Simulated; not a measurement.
Unnamed-code run on a (100) slab of N2 (cut from a parent of space group no. 136; 8 atoms in the cell): self-consistent single point.

Computed with PBEsol, default PAW files made with PBE (plane waves; the unnamed code).

```
CELL_PARAMETERS angstrom
      4.10448     0.00000     0.00000
      0.00000     5.37264     0.00000
      0.00000     0.00000    20.94249
ATOMIC_POSITIONS crystal
  N  0.90428 0.00000 0.43224
  N  0.09572 0.00000 0.46976
  N  0.40428 0.50000 0.37177
  N  0.59572 0.50000 0.33425
  N  0.90428 0.00000 0.62823
  N  0.09572 0.00000 0.66575
  N  0.40428 0.50000 0.56775
  N  0.59572 0.50000 0.53024
```

Reference input (self-consistent single point, DFT, PBEsol, plane waves, default PAW files made with PBE): basis.ecutwfc = 30.9 Ry; kpoints.mp_grid.grid = 6 4 1; hamiltonian.xc = pbesol; hamiltonian.pseudopotentials = {kind: paw} (the program's default PAW files); scf.occupations.method = fermi_dirac; scf.occupations.width = 0.0037 Ry. This run's input differs from it in these lines:

Unnamed-code input:
```diff
@@ -15,3 +15,3 @@
 basis:
-  ecutwfc: 30.9 Ry
+  ecutwfc: 15.4 Ry
 kpoints:
```

Output (repeated stretches shortened):

```
SCF iter   1: F=—  HF=-3008.648646 eV  |F-HF|=—  |Δ(HF+E_count)|=         —  Δρ=3.36e-2  dr2=2.12e0  ethr=1.77e-3  ⟨swp⟩=5.2  Hψ=1501  notcnv=0
all-band conjugate gradients solve this SCF's bands
preconditioner: auto → Resta (q_TF=auto, 1.815 Å⁻¹)
SCF iter   2: F=—  HF=-3007.830036 eV  |F-HF|=—  |Δ(HF+E_count)|=   8.19e-1  Δρ=1.26e-2  dr2=1.82e-1  ethr=1.77e-3  ⟨swp⟩=2.0  Hψ=726  notcnv=0  defer=42
   [... lines left out ...]
SCF iter   5: F=—  HF=-3007.807496 eV  |F-HF|=—  |Δ(HF+E_count)|=   1.45e-4  Δρ=2.40e-4  dr2=2.90e-4  ethr=2.56e-6  ⟨swp⟩=2.0  Hψ=508  notcnv=0  defer=42
SCF iter   6: F=—  HF=-3007.807456 eV  |F-HF|=—  |Δ(HF+E_count)|=   4.02e-5  Δρ=7.12e-5  dr2=2.48e-5  ethr=7.24e-7  ⟨swp⟩=2.7  Hψ=476  notcnv=0  defer=42
SCF iter   7: F=—  HF=-3007.807382 eV  |F-HF|=—  |Δ(HF+E_count)|=   7.38e-5  Δρ=3.05e-5  dr2=4.90e-6  ethr=6.20e-8  ⟨swp⟩=2.0  Hψ=528  notcnv=0  defer=42
SCF iter   8: F=-3007.807383 eV  HF=-3007.807383 eV  |F-HF|=1.71e-7  |Δ(HF+E_count)|=   9.78e-7  Δρ=3.20e-6  dr2=3.30e-8  ethr=2.50e-10  ⟨swp⟩=8.9  Hψ=1709  notcnv=0
SCF 1 converged in 8 iterations: F = -3007.807383 eV  dr2 = 3.30e-8
Free energy (F): -3007.807383 eV
Internal energy: -3007.807383 eV  (E = F + TS)
E sigma→0 (E₀):  -3007.807383 eV
Fermi energy:    -4.607287 eV
--- Forces (eV/Å), atoms counted from 1 ---
  atom   1  N      2.61886099     0.00000000     2.62554674
  atom   2  N     -2.61717838    -0.00000000    -2.63360381
  atom   3  N      2.60692170    -0.00000000    -2.65299158
  atom   4  N     -2.60850718     0.00000000     2.59248255
  atom   5  N      2.60692170    -0.00000000     2.65299158
  atom   6  N     -2.60850718     0.00000000    -2.59248255
  atom   7  N      2.61886099     0.00000000    -2.62554674
  atom   8  N     -2.61717838    -0.00000000     2.63360381
--- Stress (GPa, compression-positive) ---
       -2.657201       0.000000       0.000000
        0.000000       0.398598       0.000000
        0.000000       0.000000      -2.769640
  P = ⅓ Tr σ = -1.6761 GPa (-16.761 kbar)
  The stress holds the Pulay correction. Without it, at fixed plane waves, as pw.x and ABINIT print it: P = -22.3636 GPa
```

The run converged in 8 iterations. Against the reference run the free energy goes up by 2.50 eV/atom, the largest force goes from 1.589 to 3.719 eV/Å and the gap on the mesh goes from 7.107 to 7.208 eV.

The starting cell comes from a database of computed structures (which also holds hypothetical and non-ambient phases and stackings), without a prior relaxation at this level. The slab is cut from that crystal, and its faces are unrelaxed. Its lattice was rescaled by up to half a per cent. Spin polarisation is off, which suits this slab: the cut leaves the closed-shell N2 molecules whole. A gap of a slab can lie between surface states. Forces in this geometry exceed 1 eV/Å. The cutoff lies below the one recommended for these files.
